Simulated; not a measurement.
Response to strain and stress in VN

The parent structure is VN in the rock salt structure (space group Fm-3m, No. 225; ferromagnetic; relaxed with 0.1 eV smearing).

```yaml
crystal:
  lattice:
    - [0.00000, 2.05968, 2.05968]
    - [2.05968, 0.00000, 2.05968]
    - [2.05968, 2.05968, 0.00000]
  atoms:
    - { symbol: N, position: [0.00000, 0.00000, 0.00000] }
    - { symbol: V, position: [0.50000, 0.50000, 0.50000] }
```

Cartesian axes are those of the cell as printed.

Strains are applied to the cell and any free atomic positions relax; under stress the whole cell relaxes.

Calculations: DFT with r2SCAN, PAW potentials and a 500 eV plane-wave cutoff, without spin-orbit coupling, earlier PAW set.

Task: Only one of these ends up non-magnetic. Which?
(A) uniaxial stress, 8 GPa tension along z
(B) isotropic strain −1.30 %
(C) uniaxial strain ε_zz = −0.15 %
(D) tensor shear ε_xy = −1.48 %

Result: B, isotropic strain −1.30 %. Computed: uniaxial stress, 8 GPa tension along z: ferromagnetic; tensor shear ε_xy = −1.48 %: ferromagnetic; isotropic strain −1.30 %: non-magnetic; uniaxial strain ε_zz = −0.15 %: ferromagnetic

Other magnetic orders, which the real material may have, were not ruled out. Stability under load was not tested beyond the relaxation. Seeded moments were not kept for the base and isotropic strain −1.30 %.
